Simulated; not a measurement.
Start from MgS in the rock salt structure (space group Fm-3m, No. 225; a = 5.129 Å).

Structures relaxed with LDA (PAW; 420 eV plane waves; no spin-orbit coupling).

Base:

Simulated powder pattern, Mo Kα, λ = 0.71073 Å (kinematic, ideal powder, no thermal factors, no anomalous dispersion; the 10 strongest lines at most, above 2 %, up to 2θ = 40°):

```
2θ (°)  I/Imax (%)    hkl
------  ----------  -----
13.78          3.5  (111)
15.93          100  (200)
22.60           72  (220)
27.77           25  (222)
32.18           12  (400)
36.10           31  (420)
39.68           22  (422)
```

After one change:

Simulated powder pattern, Mo Kα, λ = 0.71073 Å (kinematic, ideal powder, no thermal factors, no anomalous dispersion; the 10 strongest lines at most, above 2 %, up to 2θ = 40°):

```csv
2θ (°),I/Imax (%)
14.00,3.5
16.17,100
22.95,71
28.20,25
32.68,12
36.67,31
```

### Question
Which of these changes matches the shifts?
(A) isotropic strain −1.50 %
(B) isotropic strain +1.00 %
(C) isotropic strain −2.00 %
(D) isotropic strain −0.50 %

### Answer
A, isotropic strain −1.50 %. Its volume per atom is 16.12 Å³ against 16.87 Å³, and its space group is Fm-3m (No. 225).

Stability against distortions was not tested.
